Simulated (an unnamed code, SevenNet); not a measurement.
**Sr2Sb (I4/mmm, No. 139): lattice constant a by level of theory**

No measured value is used here.

```json
[
 {"level (code)": "SevenNet-0", "value (Å)": "5.023"},
 {"level (code)": "LDA (unnamed code)", "value (Å)": "4.878"},
 {"level (code)": "PBE (unnamed code)", "value (Å)": "___"},
 {"level (code)": "PBEsol (unnamed code)", "value (Å)": "4.957"},
 {"level (code)": "PBE-D3(BJ) (unnamed code)", "value (Å)": "4.959"},
 {"level (code)": "PBE-D4 (unnamed code)", "value (Å)": "___"},
 {"level (code)": "r²SCAN (unnamed code)", "value (Å)": "___"},
 {"level (code)": "r²SCAN-D4 (unnamed code)", "value (Å)": "5.025"},
 {"level (code)": "r²SCAN+rVV10 (unnamed code)", "value (Å)": "5.008"}
]
```

Q: Complete the blanks.

A: 
- PBE (unnamed code), value (Å): 5.056
- PBE-D4 (unnamed code), value (Å): 4.989
- r²SCAN (unnamed code), value (Å): 5.043

PBE-D4: a distance lies near a switch of the dispersion term, which can move the cell. The unnamed code's density-functional and Hartree–Fock values are scalar-relativistic unless marked +SOC, with PAW data made under PBE.

Machine-learned potentials (SevenNet-0) are trained on DFT data: a solid inside that data is no test of them.
